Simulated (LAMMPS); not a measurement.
Impacts with the tilt varied (azimuth 22°, or 0° at normal incidence); first case: 40 independent impacts of a 200 eV Si atom on a fresh (001) slab of Si (diamond structure) at 300 K, 0° from the normal (azimuth 0°), each followed for 5.2 ps in a slab 37 Å deep.

Model: classical MD, pair style tersoff/zbl, file SiC.tersoff.zbl; code LAMMPS.

```
tilt (°)          sputter yield  vacant sites below 4 Å  mean depth of stopped ions  reflected
--------  ---------------------  ----------------------  --------------------------  ---------
0         0.10 ± 0.05 atoms/ion               2.5 ± 0.2                 3.0 ± 0.4 Å    0 of 40
7         0.25 ± 0.09 atoms/ion               3.0 ± 0.3                 4.0 ± 0.4 Å    0 of 40
45          0.9 ± 0.2 atoms/ion               2.1 ± 0.3                    10 ± 1 Å    9 of 40
65          1.2 ± 0.1 atoms/ion               0.6 ± 0.1                 3.8 ± 0.6 Å   16 of 40
```

Caution: no electronic stopping, which lengthens ranges.

Caution: depths under zero lie above the old surface, the extra atoms can include the ion, and sites are counted after a short relaxation.

Caution: the (001) face starts bulk-cut, without dimer rows.

Caution (1 of the 4 rows): some ions came near the held bottom, so the tail is cut.

Uncertainties are statistical and leave out the potential's own error.
